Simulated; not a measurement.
Start of a relaxation of Ge (diamond start, 64-atom cell) (held in this type by symmetry, stable or not):

```yaml
crystal:
  lattice:
    - [0.00000, 0.00000, 11.34970]
    - [11.34970, 0.00000, 0.00000]
    - [0.00000, 11.34970, 0.00000]
  atoms:
    - { symbol: Ge, position: [0.37500, 0.87500, 0.37500] }
    - { symbol: Ge, position: [0.37500, 0.12500, 0.62500] }
    - { symbol: Ge, position: [0.62500, 0.12500, 0.37500] }
    - { symbol: Ge, position: [0.37500, 0.37500, 0.37500] }
    - { symbol: Ge, position: [0.37500, 0.62500, 0.62500] }
    - { symbol: Ge, position: [0.37500, 0.87500, 0.87500] }
    - { symbol: Ge, position: [0.37500, 0.12500, 0.12500] }
    - { symbol: Ge, position: [0.62500, 0.62500, 0.37500] }
    - { symbol: Ge, position: [0.62500, 0.87500, 0.62500] }
    - { symbol: Ge, position: [0.62500, 0.12500, 0.87500] }
    - { symbol: Ge, position: [0.87500, 0.87500, 0.37500] }
    - { symbol: Ge, position: [0.87500, 0.12500, 0.62500] }
    - { symbol: Ge, position: [0.12500, 0.12500, 0.37500] }
    - { symbol: Ge, position: [0.37500, 0.37500, 0.87500] }
    - { symbol: Ge, position: [0.37500, 0.62500, 0.12500] }
    - { symbol: Ge, position: [0.62500, 0.37500, 0.62500] }
    - { symbol: Ge, position: [0.62500, 0.62500, 0.87500] }
    - { symbol: Ge, position: [0.62500, 0.87500, 0.12500] }
    - { symbol: Ge, position: [0.87500, 0.37500, 0.37500] }
    - { symbol: Ge, position: [0.87500, 0.62500, 0.62500] }
    - { symbol: Ge, position: [0.87500, 0.87500, 0.87500] }
    - { symbol: Ge, position: [0.87500, 0.12500, 0.12500] }
    - { symbol: Ge, position: [0.12500, 0.62500, 0.37500] }
    - { symbol: Ge, position: [0.12500, 0.87500, 0.62500] }
    - { symbol: Ge, position: [0.12500, 0.12500, 0.87500] }
    - { symbol: Ge, position: [0.62500, 0.37500, 0.12500] }
    - { symbol: Ge, position: [0.87500, 0.37500, 0.87500] }
    - { symbol: Ge, position: [0.87500, 0.62500, 0.12500] }
    - { symbol: Ge, position: [0.12500, 0.37500, 0.62500] }
    - { symbol: Ge, position: [0.12500, 0.62500, 0.87500] }
    - { symbol: Ge, position: [0.12500, 0.87500, 0.12500] }
    - { symbol: Ge, position: [0.12500, 0.37500, 0.12500] }
    - { symbol: Ge, position: [0.25000, 0.75000, 0.25000] }
    - { symbol: Ge, position: [0.25000, 0.00000, 0.50000] }
    - { symbol: Ge, position: [0.50000, 0.00000, 0.25000] }
    - { symbol: Ge, position: [0.25000, 0.25000, 0.25000] }
    - { symbol: Ge, position: [0.25000, 0.50000, 0.50000] }
    - { symbol: Ge, position: [0.25000, 0.75000, 0.75000] }
    - { symbol: Ge, position: [0.25000, 0.00000, 0.00000] }
    - { symbol: Ge, position: [0.50000, 0.50000, 0.25000] }
    - { symbol: Ge, position: [0.50000, 0.75000, 0.50000] }
    - { symbol: Ge, position: [0.50000, 0.00000, 0.75000] }
    - { symbol: Ge, position: [0.75000, 0.75000, 0.25000] }
    - { symbol: Ge, position: [0.75000, 0.00000, 0.50000] }
    - { symbol: Ge, position: [0.00000, 0.00000, 0.25000] }
    - { symbol: Ge, position: [0.25000, 0.25000, 0.75000] }
    - { symbol: Ge, position: [0.25000, 0.50000, 0.00000] }
    - { symbol: Ge, position: [0.50000, 0.25000, 0.50000] }
    - { symbol: Ge, position: [0.50000, 0.50000, 0.75000] }
    - { symbol: Ge, position: [0.50000, 0.75000, 0.00000] }
    - { symbol: Ge, position: [0.75000, 0.25000, 0.25000] }
    - { symbol: Ge, position: [0.75000, 0.50000, 0.50000] }
    - { symbol: Ge, position: [0.75000, 0.75000, 0.75000] }
    - { symbol: Ge, position: [0.75000, 0.00000, 0.00000] }
    - { symbol: Ge, position: [0.00000, 0.50000, 0.25000] }
    - { symbol: Ge, position: [0.00000, 0.75000, 0.50000] }
    - { symbol: Ge, position: [0.00000, 0.00000, 0.75000] }
    - { symbol: Ge, position: [0.50000, 0.25000, 0.00000] }
    - { symbol: Ge, position: [0.75000, 0.25000, 0.75000] }
    - { symbol: Ge, position: [0.75000, 0.50000, 0.00000] }
    - { symbol: Ge, position: [0.00000, 0.25000, 0.50000] }
    - { symbol: Ge, position: [0.00000, 0.50000, 0.75000] }
    - { symbol: Ge, position: [0.00000, 0.75000, 0.00000] }
    - { symbol: Ge, position: [0.00000, 0.25000, 0.00000] }
```

Calculation: PBE (plane waves to 420 eV, PAW). Spin–orbit coupling is left out. Its k-point mesh 2×2×2, Fermi–Dirac width 0.01 eV.

Held fixed: nothing of the cell; free forces relaxed under 0.03 eV/Å.

Problem. What does it relax into, and how much energy is released?

Solution. The energy falls by 0.639 eV, and the end has space group Fd-3m, which the start had and the run cannot lower.

```yaml
crystal:
  lattice:
    - [0.00000, 0.00000, 11.52550]
    - [11.52550, 0.00000, 0.00000]
    - [0.00000, 11.52550, 0.00000]
  atoms:
    - { symbol: Ge, position: [0.37500, 0.87500, 0.37500] }
    - { symbol: Ge, position: [0.37500, 0.12500, 0.62500] }
    - { symbol: Ge, position: [0.62500, 0.12500, 0.37500] }
    - { symbol: Ge, position: [0.37500, 0.37500, 0.37500] }
    - { symbol: Ge, position: [0.37500, 0.62500, 0.62500] }
    - { symbol: Ge, position: [0.37500, 0.87500, 0.87500] }
    - { symbol: Ge, position: [0.37500, 0.12500, 0.12500] }
    - { symbol: Ge, position: [0.62500, 0.62500, 0.37500] }
    - { symbol: Ge, position: [0.62500, 0.87500, 0.62500] }
    - { symbol: Ge, position: [0.62500, 0.12500, 0.87500] }
    - { symbol: Ge, position: [0.87500, 0.87500, 0.37500] }
    - { symbol: Ge, position: [0.87500, 0.12500, 0.62500] }
    - { symbol: Ge, position: [0.12500, 0.12500, 0.37500] }
    - { symbol: Ge, position: [0.37500, 0.37500, 0.87500] }
    - { symbol: Ge, position: [0.37500, 0.62500, 0.12500] }
    - { symbol: Ge, position: [0.62500, 0.37500, 0.62500] }
    - { symbol: Ge, position: [0.62500, 0.62500, 0.87500] }
    - { symbol: Ge, position: [0.62500, 0.87500, 0.12500] }
    - { symbol: Ge, position: [0.87500, 0.37500, 0.37500] }
    - { symbol: Ge, position: [0.87500, 0.62500, 0.62500] }
    - { symbol: Ge, position: [0.87500, 0.87500, 0.87500] }
    - { symbol: Ge, position: [0.87500, 0.12500, 0.12500] }
    - { symbol: Ge, position: [0.12500, 0.62500, 0.37500] }
    - { symbol: Ge, position: [0.12500, 0.87500, 0.62500] }
    - { symbol: Ge, position: [0.12500, 0.12500, 0.87500] }
    - { symbol: Ge, position: [0.62500, 0.37500, 0.12500] }
    - { symbol: Ge, position: [0.87500, 0.37500, 0.87500] }
    - { symbol: Ge, position: [0.87500, 0.62500, 0.12500] }
    - { symbol: Ge, position: [0.12500, 0.37500, 0.62500] }
    - { symbol: Ge, position: [0.12500, 0.62500, 0.87500] }
    - { symbol: Ge, position: [0.12500, 0.87500, 0.12500] }
    - { symbol: Ge, position: [0.12500, 0.37500, 0.12500] }
    - { symbol: Ge, position: [0.25000, 0.75000, 0.25000] }
    - { symbol: Ge, position: [0.25000, 0.00000, 0.50000] }
    - { symbol: Ge, position: [0.50000, 0.00000, 0.25000] }
    - { symbol: Ge, position: [0.25000, 0.25000, 0.25000] }
    - { symbol: Ge, position: [0.25000, 0.50000, 0.50000] }
    - { symbol: Ge, position: [0.25000, 0.75000, 0.75000] }
    - { symbol: Ge, position: [0.25000, 0.00000, 0.00000] }
    - { symbol: Ge, position: [0.50000, 0.50000, 0.25000] }
    - { symbol: Ge, position: [0.50000, 0.75000, 0.50000] }
    - { symbol: Ge, position: [0.50000, 0.00000, 0.75000] }
    - { symbol: Ge, position: [0.75000, 0.75000, 0.25000] }
    - { symbol: Ge, position: [0.75000, 0.00000, 0.50000] }
    - { symbol: Ge, position: [0.00000, 0.00000, 0.25000] }
    - { symbol: Ge, position: [0.25000, 0.25000, 0.75000] }
    - { symbol: Ge, position: [0.25000, 0.50000, 0.00000] }
    - { symbol: Ge, position: [0.50000, 0.25000, 0.50000] }
    - { symbol: Ge, position: [0.50000, 0.50000, 0.75000] }
    - { symbol: Ge, position: [0.50000, 0.75000, 0.00000] }
    - { symbol: Ge, position: [0.75000, 0.25000, 0.25000] }
    - { symbol: Ge, position: [0.75000, 0.50000, 0.50000] }
    - { symbol: Ge, position: [0.75000, 0.75000, 0.75000] }
    - { symbol: Ge, position: [0.75000, 0.00000, 0.00000] }
    - { symbol: Ge, position: [0.00000, 0.50000, 0.25000] }
    - { symbol: Ge, position: [0.00000, 0.75000, 0.50000] }
    - { symbol: Ge, position: [0.00000, 0.00000, 0.75000] }
    - { symbol: Ge, position: [0.50000, 0.25000, 0.00000] }
    - { symbol: Ge, position: [0.75000, 0.25000, 0.75000] }
    - { symbol: Ge, position: [0.75000, 0.50000, 0.00000] }
    - { symbol: Ge, position: [0.00000, 0.25000, 0.50000] }
    - { symbol: Ge, position: [0.00000, 0.50000, 0.75000] }
    - { symbol: Ge, position: [0.00000, 0.75000, 0.00000] }
    - { symbol: Ge, position: [0.00000, 0.25000, 0.00000] }
```
